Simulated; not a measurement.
# BeO: pressure series

Base system: BeO in the wurtzite structure (space group P6_3mc, No. 186; a = 2.712 Å, c = 4.405 Å).

Cell and atoms are relaxed at each pressure.

Computed with DFT with PBE, PAW potentials and a 420 eV plane-wave cutoff, no spin-orbit coupling.

```tsv
variant	band gap	electron mass	shortest interatomic distance
base	7.45 eV	0.53 mₑ along c, 0.60 mₑ across (at Γ)	1.656 Å
pressure −2 GPa	7.35 eV	0.53 mₑ along c, 0.59 mₑ across (at Γ)	1.661 Å
pressure −1 GPa	(withheld)	0.53 mₑ along c, 0.60 mₑ across (at Γ)	(withheld)
pressure 0.3 GPa	7.47 eV	0.53 mₑ along c, 0.60 mₑ across (at Γ)	1.655 Å
pressure 0.7 GPa	7.49 eV	0.53 mₑ along c, 0.60 mₑ across (at Γ)	1.654 Å
pressure 1.5 GPa	7.53 eV	0.54 mₑ along c, 0.61 mₑ across (at Γ)	1.652 Å
pressure 3 GPa	7.60 eV	0.54 mₑ along c, 0.61 mₑ across (at Γ)	1.648 Å
pressure 5 GPa	7.69 eV	0.55 mₑ along c, 0.62 mₑ across (at Γ)	1.643 Å
pressure 7.5 GPa	7.80 eV	0.55 mₑ along c, 0.63 mₑ across (at Γ)	1.637 Å
```

Task: Complete the table.

Result: 
- pressure −1 GPa, band gap: 7.40 eV
- pressure −1 GPa, shortest interatomic distance: 1.658 Å

Load acts through the strain it causes; cell and atoms are relaxed under it. Masses are band curvatures over ±0.01 Å⁻¹ around the edge. No phonon test of stability was made. No other phases were tried under pressure.
